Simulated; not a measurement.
System: 1T (CdI2-type) MgI₂. Method: LC-ωPBE (plane waves, PAW).

Settings: plane-wave cutoff 460 eV, 9×9×4 k mesh (along the axes of the cell as run), Fermi–Dirac smearing 0.01 eV, scalar-relativistic PAW data made under PBE.

Cell (relaxed at this level):

```xyz
3
Lattice="2.0704 -3.5860 0.0000 2.0704 3.5860 0.0000 0.0000 0.0000 7.3328" Properties=species:S:1:pos:R:3 pbc="T T T"
Mg     0.0000     0.0000     0.0000
I      2.0704     1.1953     1.6492
I      2.0704    -1.1953     5.6836
```

Predict the band gap.


- band gap = 9.50 eV (on the SCF k mesh)

Note: the cell comes from a level without a dispersion term, which matters for the spacing of layers, chains or molecules; the cell has widely spaced layers and the level no dispersion term, so their spacing and the moduli can rest on weak binding.

Spin–orbit coupling is not included; with these elements it can move the gap by several tenths of an eV or more.

Static lattice: no zero-point or thermal effects.

Cost on a shared machine: very roughly 90 core-minutes.
